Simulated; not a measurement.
Data:

```xyz
2
Lattice="4.1836 0.0000 0.0000 0.0000 4.1836 0.0000 2.0918 -2.0918 3.0025" Properties=species:S:1:pos:R:3 pbc="T T T"
P      4.1836     2.0918     1.5013
In     0.0000     0.0000     0.0000
```

No spin polarisation.

Computed with PBE/PAW, no spin-orbit coupling. k-mesh 10×10×10 (Γ-centred); smearing 0.05 eV (Fermi–Dirac).

Problem. What is the computed mean in-plane stress (compression positive)?

Solution. +0.6 GPa.

Problem. Predict the electron mass.

Solution. 0.042 mₑ out of plane, 0.038 mₑ in plane (at Γ).

The levels and masses belong to the bands next to the band gap. The cells carry an imposed strain or load. Masses are band curvatures over ±0.01 Å⁻¹ around the edge. Stability against distortions was not tested. The cell was made from InP in the zinc blende structure (space group F-43m, No. 216) by this change: biaxial strain −0.72 %, plane normal [001], relaxed out of plane.
